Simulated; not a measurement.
A stack in vacuum: 3 layers of TiS2, started at antiparallel, shifted by (1/3,2/3) (TiS2 octahedral (1T); facing atoms over hollows or bridges).

Level of theory: PBE+D3(BJ) (plane waves to 420 eV, PAW). Spin–orbit coupling is left out; the runs are not spin-polarised. Its k-point mesh 15×15×1, Fermi–Dirac width 0.05 eV. A dipole correction is on.

**Question.** Predict its spacing.

**Answer.** gap between facing atomic planes: 2.85, 2.85 Å
step of the vacuum level across the stack (top less bottom): -0.07 eV
work functions of the lower and upper faces: 5.85 and 5.78 eV
